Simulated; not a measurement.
Input and output of a self-consistent single point for CoPd3 (P6_3/mmc, 8 atoms in the cell) (unnamed code)

Level of theory: PBEsol, default PAW files made with PBE (plane waves; the unnamed code).

Input as run:

Unnamed-code input:
```yaml
crystal:
  lattice:
    - [5.492910, 0.000000, 0.000000]
    - [-2.746455, 4.757000, 0.000000]
    - [0.000000, 0.000000, 4.465220]
  atoms:
    - { symbol: Co, position_ang: [2.746458, 1.585665, 1.116305], spin: 3.0 }
    - { symbol: Co, position_ang: [-0.000003, 3.171335, 3.348915], spin: 3.0 }
    - { symbol: Pd, position_ang: [1.398879, 0.807643, 3.348915], spin: 1.0 }
    - { symbol: Pd, position_ang: [1.347576, 3.949357, 1.116305], spin: 1.0 }
    - { symbol: Pd, position_ang: [0.000000, 1.615287, 1.116305], spin: 1.0 }
    - { symbol: Pd, position_ang: [2.746455, 3.141713, 3.348915], spin: 1.0 }
    - { symbol: Pd, position_ang: [4.094031, 0.807643, 3.348915], spin: 1.0 }
    - { symbol: Pd, position_ang: [-1.347576, 3.949357, 1.116305], spin: 1.0 }
basis:
  ecutwfc: 30.9 Ry
kpoints:
  mp_grid: { grid: [5, 5, 5] }
hamiltonian:
  xc: pbesol
  pseudopotentials: { kind: paw }
magnetization:
  spin_polarized: true
scf:
  occupations: { method: cold, width: 0.0147 Ry }
output:
  forces: true
  eigenvalues: true
  stress: true
```

Log, with long lists cut:

```
WARN the atoms were moved onto the symmetric positions of the space group found under crystal.symmetry.tolerance 1.0e-5 (fractional …
WARN dft: RAYON_NUM_THREADS=1 ignored (pool sized by the plan → 1); use --threads N
Pseudopotentials: kind: paw
Pseudopotential: Co, paw, valence charge 17
Pseudopotential: Pd, paw, valence charge 18
Crystal: 8 atoms, lattice volume = 116.675 Å³
Basis set: ecut = 420.4159175005146 eV, 2301 PW (Γ), exchange–correlation on 80×80×60 points (8 copies of the dense FFT grid, shifted against one another)
Bands: 93, of which v1, the nominal top of the filled ones, is band 71 counted from 1 (70 counted from 0)
Symmetry: 24 space group operations
Space group: P63/mmc (ITA 194), of the structure as read, at distance tolerance 4.9e-5 Å
Magnetic group: BNS 194.263 (UNI 1493), of the structure as read, at distance tolerance 4.9e-5 Å
k-points: 15 of 125
PAW frozen core: Co, regenerated for the run's functional, and the local potential with it
PAW frozen core: Pd, regenerated for the run's functional, and the local potential with it
Initial density: superposition of atomic densities (chi_scale 0.1, normalization cell)
Starting moments: Σ|m| = 12 μB on 8 of 8 sites
Initial wavefunctions: pseudopotential atomic-orbital guess
Eigensolver: davidson
Functional: x = pbesol(κ = 0.804, μ = 0.12345679012345678), c = pbesol(β = 0.046)
SCF iter   1: F=—  HF=-51633.689018 eV  |F-HF|=—  |Δ(HF+E_count)|=         —  Δρ=1.56e-1 (↑1.24e-1 ↓1.56e-1)  dr2=8.20e1  dr2_m=7.40e0  M=6.951 μB ∫|m|=7.124 μB  β_m=0.30  ethr=3.10e-3  ⟨swp⟩=5.6  Hψ=10290  notcnv=0  defer=29
Mixer restart at iter 1: flushing history
all-band conjugate gradients solve this SCF's bands
preconditioner: auto → Kerker (q_TF=auto, 2.819 Å⁻¹)
spin=Collinear: Kerker preconditioning applied to the charge; magnetization (m = ρ↑ − ρ↓) channel mixes plain (no charge-response kernel on spin).
SCF iter   2: F=—  HF=-51628.112464 eV  |F-HF|=—  |Δ(HF+E_count)|=    5.58e0  Δρ=6.97e-2 (↑6.97e-2 ↓5.51e-2)  dr2=1.73e1  dr2_m=1.52e0  M=7.370 μB ∫|m|=7.637 μB  β_m=0.40  ethr=3.10e-3  ⟨swp⟩=2.9  Hψ=5119  notcnv=0  defer=338
   [... lines left out ...]
SCF iter  19: F=—  HF=-51625.119072 eV  |F-HF|=—  |Δ(HF+E_count)|=   7.20e-7  S|Δr|=    0.00e0  Δρ=1.22e-4 (↑1.34e-5 ↓1.22e-4)  dr2=1.85e-5  dr2_m=3.48e-6  M=6.512 μB ∫|m|=6.997 μB  β_m=0.81  ethr=4.72e-9  ⟨swp⟩=2.0  Hψ=3088  notcnv=0  defer=367
SCF iter  20: F=—  HF=-51625.119072 eV  |F-HF|=—  |Δ(HF+E_count)|=   2.08e-7  S|Δr|=    0.00e0  Δρ=1.20e-4 (↑1.59e-5 ↓1.20e-4)  dr2=1.98e-5  dr2_m=3.16e-6  M=6.512 μB ∫|m|=6.997 μB  β_m=0.91  ethr=4.72e-9  ⟨swp⟩=1.0  Hψ=2421  notcnv=0  defer=367
SCF iter  21: F=—  HF=-51625.119072 eV  |F-HF|=—  |Δ(HF+E_count)|=   6.39e-7  S|Δr|=    0.00e0  Δρ=1.01e-5 (↑2.25e-6 ↓1.01e-5)  dr2=1.53e-7  dr2_m=1.96e-8  M=6.511 μB ∫|m|=6.997 μB  β_m=0.95  ethr=4.72e-9  ⟨swp⟩=1.0  Hψ=2421  notcnv=0  defer=367
SCF iter  22: F=-51625.119072 eV  HF=-51625.119072 eV  |F-HF|=2.95e-9  |Δ(HF+E_count)|=   4.11e-9  S|Δr|=    0.00e0  Δρ=1.52e-6 (↑3.65e-7 ↓1.52e-6)  dr2=3.51e-9  dr2_m=4.91e-10  M=6.511 μB ∫|m|=6.997 μB  ethr=7.04e-11  ⟨swp⟩=10.6  Hψ=12607  notcnv=0
SCF 1 converged in 22 iterations: F = -51625.119072 eV  dr2 = 3.51e-9
Stability not checked (fill_not_monotonic)
SCF converged after 22 iterations
Magnetization: 6.5113 μB (74.2556 up, 67.7444 down)
Absolute magnetization: 6.9968 μB (∫|ρ↑−ρ↓|, with the PAW one-centre terms)
Spin contamination: 0.1712 ħ² per cell (⟨S²⟩ above its minimum at these occupations)
Per-site moments (μB) at R_I (Å): [(2.195393004706452, 1.1225631595466086), (2.195393004706453, 1.1225631595466086), (0.38877449147687615, 1.1117501764080686), (0.3887744914768759, 1.1117501764080686), (0.38877449147687637, 1.1117501764080686), [...]
Free energy (F): -51625.119072 eV
Harris-Foulkes:  -51625.119072 eV  (|F-HF|=2.95e-9)
Internal energy: -51625.123043 eV  (E = F + TS)
E sigma→0 (E₀):  -51625.120395 eV
Entropy (-TS):   0.003971 eV (0.496 meV/atom)
Fermi energy:    18.345634 eV
--- Per-component energies (eV) ---
  E_band       = -1494.469129
  E_kinetic    = 3971.397491
  E_local      = -16897.059347  (includes V_loc(G=0)·N_el)
  E_nonlocal   = 2233.130998
  E_hartree    = 6908.922149
  E_xc         = -1315.351585
  E_vxc        = -1667.701710  (∫ρ·V_xc dr)
  E_paw        = -25075.140122  (= ΣΔE_a)
  E_vpaw       = -2952.083521  (= ΣTr[D̂ρ^β])
  E_aug_tail   = 0.001387  (compensation charges beyond the density's cutoff)
  E_ewald      = -21453.215995
  E_core_change = 2.191983  (= ΣΔE_core)
  E_smearing   = 0.003971  (= −TS)
  E_closure    = -0.000000  (closes the sum)
  Σ components = -51625.119072   (vs F -51625.119072, Δ=0.00e0)
--- Forces (eV/Å), atoms counted from 1 ---
  atom   1  Co    -0.00000000     0.00000000     0.00000000
  atom   2  Co     0.00000000    -0.00000000     0.00000000
  atom   3  Pd     0.00424999     0.00245374     0.00000000
  atom   4  Pd    -0.00424999    -0.00245374     0.00000000
  atom   5  Pd     0.00000000     0.00490747     0.00000000
  atom   6  Pd    -0.00000000    -0.00490747     0.00000000
   [... lines left out ...]
  max |Σ_I F_I| component: 4.77e-18 eV/Å
--- Stress (GPa, compression-positive) ---
       -9.658373       0.000000       0.000000
       -0.000000      -9.658373       0.000000
        0.000000       0.000000     -10.594849
  P = ⅓ Tr σ = -9.9705 GPa (-99.705 kbar)
  The stress holds the Pulay correction. Without it, at fixed plane waves, as pw.x and ABINIT print it: P = -10.0395 GPa
--- Band table (eV; the first three rows and the last of 30) ---
  k-point 0 ↑: bands = ["-77.9113", "-77.9111", "-66.0137", "-65.9778", "-65.9756", "-65.9756", "-65.9579", "-65.9579", "-41.3270", "-41.3264", "-41.2868", "-41.2868", "-41.2861", "-41.2861", "-31.9260", "-31.8794", "-31.8643", "-31.8106", [...]
  k-point 1 ↑: bands = ["-77.9112", "-77.9111", "-66.0103", "-65.9812", "-65.9739", "-65.9739", "-65.9596", "-65.9596", "-41.3269", "-41.3264", "-41.2867", "-41.2867", "-41.2862", "-41.2862", "-31.9235", "-31.8956", "-31.8424", "-31.8424", [...]
  k-point 2 ↑: bands = ["-77.9112", "-77.9111", "-66.0013", "-65.9902", "-65.9695", "-65.9695", "-65.9640", "-65.9640", "-41.3266", "-41.3264", "-41.2866", "-41.2866", "-41.2864", "-41.2864", "-31.9170", "-31.9080", "-31.8575", "-31.8575", [...]
  k-point 14 ↓: bands = ["-75.3731", "-75.3731", "-65.6623", "-65.6619", "-65.6550", "-65.6470", "-65.6427", "-65.6400", "-38.8258", "-38.8258", "-38.8133", "-38.8132", "-38.8131", "-38.8130", "-31.5303", "-31.5195", "-31.4973", "-31.4835", [...]
```

The run converged in 22 iterations.

The starting cell comes from a database of computed structures (which also holds hypothetical and non-ambient phases and stackings), without a prior relaxation at this level. The magnetic order is the one reached from the typed start; others were not searched systematically. With a pressure of about -10 GPa the cell is away from its equilibrium volume at this level. The unnamed code's pressure includes its estimate of the finite-basis (Pulay) stress.

Cost on one core of a shared machine: roughly 40 s.
